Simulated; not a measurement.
Starting structure for a constructed model of the (111)A surface of zinc-blende AlP, Al-terminated, 2x2 Mg adatom at H3 (bottom of the slab: 3 H on 4 bottom sites).

```yaml
crystal:
  lattice:
    - [7.78987, 0.00000, 0.00000]
    - [-3.89494, 6.74623, 0.00000]
    - [0.00000, 0.00000, 32.50000]
  atoms:
    - { symbol: P, position: [0.00000, 0.00000, 0.29068] }
    - { symbol: P, position: [0.50000, 0.00000, 0.29068] }
    - { symbol: P, position: [0.00000, 0.50000, 0.29068] }
    - { symbol: P, position: [0.50000, 0.50000, 0.29068] }
    - { symbol: Al, position: [0.33333, 0.16667, 0.31514] }
    - { symbol: Al, position: [0.83333, 0.16667, 0.31514] }
    - { symbol: Al, position: [0.33333, 0.66667, 0.31514] }
    - { symbol: Al, position: [0.83333, 0.66667, 0.31514] }
    - { symbol: P, position: [0.33333, 0.16667, 0.38853] }
    - { symbol: P, position: [0.83333, 0.16667, 0.38853] }
    - { symbol: P, position: [0.33333, 0.66667, 0.38853] }
    - { symbol: P, position: [0.83333, 0.66667, 0.38853] }
    - { symbol: Al, position: [0.16667, 0.33333, 0.41299] }
    - { symbol: Al, position: [0.66667, 0.33333, 0.41299] }
    - { symbol: Al, position: [0.16667, 0.83333, 0.41299] }
    - { symbol: Al, position: [0.66667, 0.83333, 0.41299] }
    - { symbol: P, position: [0.16667, 0.33333, 0.48638] }
    - { symbol: P, position: [0.66667, 0.33333, 0.48638] }
    - { symbol: P, position: [0.16667, 0.83333, 0.48638] }
    - { symbol: P, position: [0.66667, 0.83333, 0.48638] }
    - { symbol: Al, position: [0.00000, 0.00000, 0.51084] }
    - { symbol: Al, position: [0.50000, 0.00000, 0.51084] }
    - { symbol: Al, position: [0.00000, 0.50000, 0.51084] }
    - { symbol: Al, position: [0.50000, 0.50000, 0.51084] }
    - { symbol: P, position: [0.00000, 0.00000, 0.58423] }
    - { symbol: P, position: [0.50000, 0.00000, 0.58423] }
    - { symbol: P, position: [0.00000, 0.50000, 0.58423] }
    - { symbol: P, position: [0.50000, 0.50000, 0.58423] }
    - { symbol: Al, position: [0.33333, 0.16667, 0.60870] }
    - { symbol: Al, position: [0.83333, 0.16667, 0.60870] }
    - { symbol: Al, position: [0.33333, 0.66667, 0.60870] }
    - { symbol: Al, position: [0.83333, 0.66667, 0.60870] }
    - { symbol: P, position: [0.33333, 0.16667, 0.68209] }
    - { symbol: P, position: [0.83333, 0.16667, 0.68209] }
    - { symbol: P, position: [0.33333, 0.66667, 0.68209] }
    - { symbol: P, position: [0.83333, 0.66667, 0.68209] }
    - { symbol: Al, position: [0.16667, 0.33333, 0.70655] }
    - { symbol: Al, position: [0.66667, 0.33333, 0.70655] }
    - { symbol: Al, position: [0.16667, 0.83333, 0.70655] }
    - { symbol: Al, position: [0.66667, 0.83333, 0.70655] }
    - { symbol: H, position: [0.00000, 0.00000, 0.24637] }
    - { symbol: H, position: [0.50000, 0.00000, 0.24637] }
    - { symbol: H, position: [0.00000, 0.50000, 0.24637] }
    - { symbol: Mg, position: [0.00000, 0.50000, 0.75363] }
```

The numbers are results of PBE (plane waves to 420 eV, PAW), not measurements.

Set-up: 44 atoms, 16.5 Å thick at the start with caps and adatoms; mesh 3x3x1; 0.025 eV smearing; dipole correction on; 8 atoms held, the rest relaxed; start symmetry kept, larger cells not searched; spin-polarised, no spin-orbit, no U. The run ends in a spin-polarised state with a total moment of 3.0 μB a cell, and the energies and moves belong to that state. Held atoms (counted from 1): 9, 10, 11, 12, 13, 14, 15, 16.

Which atoms move most when this structure relaxes, how far, and what energy is gained?

the energy falls by 0.71 eV. In PBE it lies 0.11 eV a 1x1 cell over the lowest computed structure of the same composition (2x2 Mg adatom at T4). Moves over a fifth of the largest (Å, atoms counted from 1):

```tsv
atom	Δx	Δy	Δz
Mg44	0.00	0.00	0.42
P4	0.00	0.00	-0.27
Al5	0.00	0.16	-0.01
Al7	0.14	-0.08	-0.01
Al8	-0.14	-0.08	-0.01
P33	0.00	0.00	0.15
H41	-0.02	0.01	0.15
H42	0.02	0.01	0.15
H43	0.00	-0.02	0.15
P1	0.02	-0.01	0.13
P2	-0.02	-0.01	0.13
P3	0.00	0.03	0.14
```

Path of the relaxation:

| step | E − E_final (eV) |
|---|---|
| 1 | 0.712 |
| 2 | 0.171 |
| 3 | 0.013 |
| 4 | 0.002 |
| 6 | 0.000 |
